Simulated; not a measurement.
Abridged output:

```
Relaxation: its limit of steps is 50 (relax.max_steps)
Pseudopotential: Cu, paw, valence charge 19
Pseudopotential: Zn, paw, valence charge 12
Pseudopotential: Ge, paw, valence charge 14
Pseudopotential: S, paw, valence charge 6
Crystal: 8 atoms, lattice volume = 145.410 Å³
Basis set: ecut = 420 eV, 2857 PW (Γ), exchange–correlation on 90×90×90 points (8 copies of the dense FFT grid, shifted against one another)
Bands: 53, of which v1, the nominal top of the filled ones, is band 44 counted from 1 (43 counted from 0)
Symmetry: 1 space group operations
k-points: 365 of 729 (time reversal used)
Functional: x = pbesol(κ = 0.804, μ = 0.12345679012345678), c = pbesol(β = 0.046)
SCF iter   1: F=—  HF=-24255.427522 eV  |F-HF|=—  |Δ(HF+E_count)|=         —  Δρ=1.02e-2  dr2=1.08e-1  ethr=1.77e-3  ⟨swp⟩=6.4  Hψ=74093  notcnv=0  defer=110
SCF iter   2: F=—  HF=-24255.426887 eV  |F-HF|=—  |Δ(HF+E_count)|=   6.34e-4  Δρ=9.62e-3  dr2=9.29e-2  ethr=1.22e-4  ⟨swp⟩=2.0  Hψ=40359  notcnv=0  defer=1251
SCF 1 converged in 14 iterations: F = -24255.404725 eV  dr2 = 2.32e-11
relax step   1: F+E_penalty+E_count = -24255.40472527 eV  Δ(F+E_penalty+E_count) = +0.000e0 eV  max|allowed force component| = 9.963e-2 eV/Å  Δτ_max = 0.0000 Å  (14 SCF iters, accepted)
Crystal: 8 atoms, lattice volume = 145.410 Å³
SCF iter   1: F=—  HF=-24255.405422 eV  |F-HF|=—  |Δ(HF+E_count)|=         —  Δρ=1.90e-4  dr2=2.74e-5  ethr=2.88e-8  ⟨swp⟩=2.0  Hψ=59062  notcnv=0  defer=1260
SCF iter   2: F=—  HF=-24255.405413 eV  |F-HF|=—  |Δ(HF+E_count)|=   8.60e-6  Δρ=1.04e-4  dr2=8.78e-6  ethr=2.88e-8  ⟨swp⟩=2.8  Hψ=28325  notcnv=0  defer=1260
SCF 2 converged in 9 iterations: F = -24255.405438 eV  dr2 = 1.16e-10
relax step   2: F+E_penalty+E_count = -24255.40543777 eV  Δ(F+E_penalty+E_count) = -7.125e-4 eV  max|allowed force component| = 4.659e-2 eV/Å  Δτ_max = 0.0022 Å  (9 SCF iters, accepted)
Crystal: 8 atoms, lattice volume = 145.410 Å³
SCF iter   1: F=—  HF=-24255.406136 eV  |F-HF|=—  |Δ(HF+E_count)|=         —  Δρ=5.17e-4  dr2=1.41e-4  ethr=1.98e-6  ⟨swp⟩=2.6  Hψ=38930  notcnv=0  defer=1260
SCF iter   2: F=—  HF=-24255.406111 eV  |F-HF|=—  |Δ(HF+E_count)|=   2.55e-5  Δρ=2.75e-4  dr2=4.36e-5  ethr=1.60e-7  ⟨swp⟩=1.0  Hψ=22265  notcnv=0  defer=1260
SCF 3 converged in 9 iterations: F = -24255.406120 eV  dr2 = 2.59e-10
[...]
Fermi energy:    8.776709 eV
--- Forces (eV/Å), atoms counted from 1 ---
  atom   1  Cu    -0.00295580     0.00209823     0.00005099
  atom   2  Cu    -0.00146433    -0.00000305     0.00030539
  atom   3  Zn     0.00125902    -0.00253932    -0.00006346
  atom   4  Ge     0.00423320     0.00110775    -0.00020893
  atom   5  S     -0.00217822     0.00226703    -0.00360556
  atom   6  S     -0.00225575     0.00055506     0.00222699
  atom   7  S      0.00177025    -0.00222527     0.00035803
  atom   8  S      0.00159093    -0.00126079     0.00093656
--- Stress (GPa, compression-positive) ---
        0.005618       0.000201       0.000395
        0.000201       0.005384      -0.501743
        0.000395      -0.501743      -0.006345
  P = ⅓ Tr σ = 0.0016 GPa (0.016 kbar)
--- Relaxed structure (3 steps of the walk, 3 accepted, 0 SCFs on fresh bases) ---
  atoms:
    - { symbol: Cu, position: [0.00017201456778502796, -0.001243262761430104, -0.0010705721190238423] }
    - { symbol: Cu, position: [0.7500615270066386, 0.2487007458316526, 0.4987807632851881] }
    - { symbol: Zn, position: [0.24963948769370728, 0.7489299460935797, 0.49855528553704803] }
    - { symbol: Ge, position: [0.5001141097373675, 0.4996285849229741, -0.0002591345784793827] }
    - { symbol: S, position: [0.6305424608481739, 0.6217233355466918, 0.49974971472489393] }
    - { symbol: S, position: [0.12248498133208624, 0.13319958813845423, 0.5028485259750187] }
    - { symbol: S, position: [0.37929804395370215, 0.8787887978068063, 0.010459846034862432] }
    - { symbol: S, position: [0.8676873748605395, 0.37027226442127137, 0.9909355712404921] }
```

Q: What was computed, and what are the main results?

A: ZnCu2GeS4, 8 atoms in the cell, with PBEsol, no SOC. The last SCF converged to F = -24255.406120 eV, or -3031.9258 eV per atom, at a pressure of 0.00 GPa. The total energy compares only with runs of the same code, potentials and settings.

The cells carry an imposed strain or load. Stability against distortions was not tested. All final runs are without spin polarisation. The cell was made from ZnCu2GeS4 (space group I-4, No. 82) by this change: tensor shear ε_yz = +0.49 %.

Keys are those of the program.
